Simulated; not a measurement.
A one-dimensional Se body, a bundle of three separate chains with 9 atoms a period in all, stretched and compressed along its axis from its relaxed period of 4.926 Å, atoms relaxed at each length.

```yaml
crystal:
  lattice:
    - [17.00000, 0.00000, 0.00000]
    - [0.00000, 17.00000, 0.00000]
    - [0.00000, 0.00000, 4.92628]
  atoms:
    - { symbol: Se, position: [0.41637, 0.39772, 0.90594] }
    - { symbol: Se, position: [0.32147, 0.43611, 0.23780] }
    - { symbol: Se, position: [0.33522, 0.33814, 0.56791] }
    - { symbol: Se, position: [0.65533, 0.35645, 0.87844] }
    - { symbol: Se, position: [0.59338, 0.43324, 0.21707] }
    - { symbol: Se, position: [0.55982, 0.33419, 0.54078] }
    - { symbol: Se, position: [0.55123, 0.64167, 0.21893] }
    - { symbol: Se, position: [0.48448, 0.56289, 0.54730] }
    - { symbol: Se, position: [0.45300, 0.65548, 0.88582] }
```

The numbers are results of PBE+D3(BJ) (plane waves to 420 eV, PAW), not measurements. Mesh 1×1×8. No spin polarisation. Isolated but for its images some 11 Å away. A hypothetical model. Only distortions within the one period were free; the cell has no symmetry (P1). Values not marked SOC lack spin–orbit coupling. Buckling under compression is shut out by the short period. Energies are free energies at a Fermi–Dirac width of 0.02 eV, from the unstrained cell.

```json
[
 {"strain (%)": "-3.0", "energy (meV a period)": "+46", "axial force (nN)": "-0.98", "PBE gap (eV)": "1.73"},
 {"strain (%)": "-1.5", "energy (meV a period)": "+13", "axial force (nN)": "-0.56", "PBE gap (eV)": "1.57"},
 {"strain (%)": "0.0", "energy (meV a period)": "0", "axial force (nN)": "+0.01", "PBE gap (eV)": "1.47"},
 {"strain (%)": "+1.5", "energy (meV a period)": "+12", "axial force (nN)": "+0.55", "PBE gap (eV)": "1.34"},
 {"strain (%)": "+3.0", "energy (meV a period)": "+46", "axial force (nN)": "+1.00", "PBE gap (eV)": "1.13"}
]
```

The slope of the force at zero strain is 37 nN.
